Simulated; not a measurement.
Results of r²SCAN-D4 (PAW) for rock-salt NaH.

Run with plane-wave cutoff 560 eV, 12×12×12 k mesh, Fermi–Dirac smearing 0.01 eV, scalar-relativistic PAW data made under PBE.

Properties against volume:

| V (Å³/atom) | P (GPa) | direct gap at Γ (eV) | smallest gap on the k mesh (eV) |
|---|---|---|---|
| 12.838 | 1.70 | 16.156 | 4.531 |
| 13.111 | 1.08 | 15.889 | 4.492 |
| 13.385 | 0.51 | 15.632 | 4.454 |
| 13.658 | -0.01 | 15.383 | 4.417 |
| 13.931 | -0.48 | 15.143 | 4.381 |
| 14.204 | -0.90 | 14.910 | 4.347 |
| 14.477 | -1.29 | 14.685 | 4.313 |

The fundamental gap (4.42 eV at the equilibrium volume, with added k points) lies elsewhere than Γ–Γ.

The program is a code for electronic structure.
